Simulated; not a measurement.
Take TiO2 in the anatase structure (space group I4_1/amd, No. 141; a = 3.770 Å, c = 9.552 Å) as the base. Axes: x, y, z lie along a, b, c of the conventional cell.

Levels (PAW): PBEsol (420 eV, scalar-relativistic without spin-orbit coupling); HSE06 (420 eV, no spin-orbit coupling).

Its gap is 2.11 eV with PBEsol and 3.65 eV with HSE06.

It is then changed as follows: strain tensor (xx, yy, zz, yz, xz, xy) = (−2.63, +0.73, +0.07, +0.12, −0.65, +0.80) %; the atoms relax in the strained cell.

With PBEsol the gap becomes 2.18 eV.

**Question.** If the HSE06 correction stayed the same, what would the HSE06 gap be, and what does the HSE06 run give?

**Answer.** A rigid correction of +1.54 eV gives 3.72 eV. The HSE06 run gives 3.74 eV, so the two effects roughly add.

Single points use the geometry relaxed with PBEsol. The hybrid gap comes from the SCF mesh plus the semilocal run's edge points and a few special points and is an upper bound. No phonon test of stability was made. The base started in C2/c and relaxed to I4_1/amd at this level. All final runs are without spin polarisation.
